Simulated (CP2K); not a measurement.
A self-consistent single point of Cu3N (Pm-3m, 4 atoms in the cell) with CP2K.

Method of the run: PBE-D3(BJ)+ATM, GPW, DZVP-MOLOPT-SR-GTH basis, GTH-PBE potentials (GTH_POTENTIALS) in CP2K 2026.2.

```xyz
4
Lattice="3.8376 0.0000 0.0000 0.0000 3.8376 0.0000 0.0000 0.0000 3.8376" Properties=species:S:1:pos:R:3 pbc="T T T"
Cu     0.0000     0.0000     1.9188
Cu     1.9188     0.0000     0.0000
Cu     0.0000     1.9188     0.0000
N      0.0000     0.0000     0.0000
```

Reference input (self-consistent single point, DFT PBE, GPW, DZVP-MOLOPT-SR-GTH basis, GTH-PBE potentials (GTH_POTENTIALS)): CUTOFF = 600 Ry; REL_CUTOFF = 40 Ry; SMEAR/METHOD = METHFESSEL_PAXTON; SIGMA = 0.136 eV; KPOINTS/SCHEME = MONKHORST-PACK 5 5 5; XC_FUNCTIONAL = PBE; Cu/BASIS_SET = DZVP-MOLOPT-SR-GTH; Cu/POTENTIAL = GTH-PBE-q11; N/BASIS_SET = DZVP-MOLOPT-SR-GTH; N/POTENTIAL = GTH-PBE-q5; METHOD = GPW; EPS_DEFAULT = 1e-10. This run's input differs from it in these lines:

```diff
@@ -45,2 +45,12 @@
       &END XC_FUNCTIONAL
+      &VDW_POTENTIAL
+        DISPERSION_FUNCTIONAL PAIR_POTENTIAL
+        &PAIR_POTENTIAL
+          TYPE DFTD3(BJ)
+          PARAMETER_FILE_NAME dftd3.dat
+          REFERENCE_FUNCTIONAL PBE
+          R_CUTOFF 15
+          CALCULATE_C9_TERM T
+        &END PAIR_POTENTIAL
+      &END VDW_POTENTIAL
     &END XC
```

The program printed (abridged):

```
 SCF WAVEFUNCTION OPTIMIZATION

  Step     Update method      Time    Convergence         Total energy    Change
     1 NoMix/Diag. 0.40E+00      -     0.52736215      -154.3575803687 -1.54E+02
     2 Broy./Diag. 0.40E+00      -     0.29842190      -156.3722084970 -2.01E+00
     3 Broy./Diag. 0.40E+00      -     0.06446305      -153.8354487574  2.54E+00
     4 Broy./Diag. 0.40E+00      -     0.04299388      -154.2536970009 -4.18E-01
     5 Broy./Diag. 0.40E+00      -     0.00753404      -154.3554037176 -1.02E-01
     6 Broy./Diag. 0.40E+00      -     0.00099489      -154.3158029767  3.96E-02
   [... 7 lines left out ...]
    14 Broy./Diag. 0.40E+00      -     0.00000416      -154.3302781630 -4.43E-06
    15 Broy./Diag. 0.40E+00      -     0.00000030      -154.3302738059  4.36E-06
    16 Broy./Diag. 0.40E+00      -     0.00000019      -154.3302713747  2.43E-06
    17 Broy./Diag. 0.40E+00      -     0.00000009      -154.3302714238 -4.92E-08
  *** SCF run converged in    17 steps ***

  Overlap energy of the core charge distribution:               0.00000015022781
  Self energy of the core charge distribution:               -218.05893848864687
  Core Hamiltonian energy:                                     72.73589960300630
  Hartree energy:                                              16.85632865372165
  Exchange-correlation energy:                                -25.81728571128685
  Dispersion energy:                                           -0.04627563085588
  Smearing free energy correction:                              0.00000000000094
  Fermi energy:                                                 0.16133315622237

  Total energy:                                              -154.33027142383290

                     Mulliken Population Analysis

   [... lines left out ...]

 STRESS| Analytical stress tensor [bar]
 STRESS|                        x                   y                   z
 STRESS|      x       -2.31215162812E+04  -2.85943960867E+00  -2.85943960831E+00
 STRESS|      y       -2.85943960867E+00  -2.31214797558E+04  -2.85943960669E+00
 STRESS|      z       -2.85943960831E+00  -2.85943960669E+00  -2.31215278413E+04
 STRESS| 1/3 Trace                                            -2.31215079594E+04
```

The run converged in 17 iterations. Against the reference run the pressure goes from 1.29 to -2.31 GPa and the gap on the mesh stays at 1.294 eV. That is no band gap of Cu3N: the 5 5 5 mesh misses the zone-boundary points R and M, where the band edges lie, and PBE's true gap is much smaller.

The starting cell comes from a database of computed structures (which also holds hypothetical and non-ambient phases and stackings), without a prior relaxation at this level. Its lattice was rescaled by a random factor within 2.5 % of one. Values carry the incompleteness of an atom-centred basis.

Cost on one core of a shared machine: roughly 2 min.
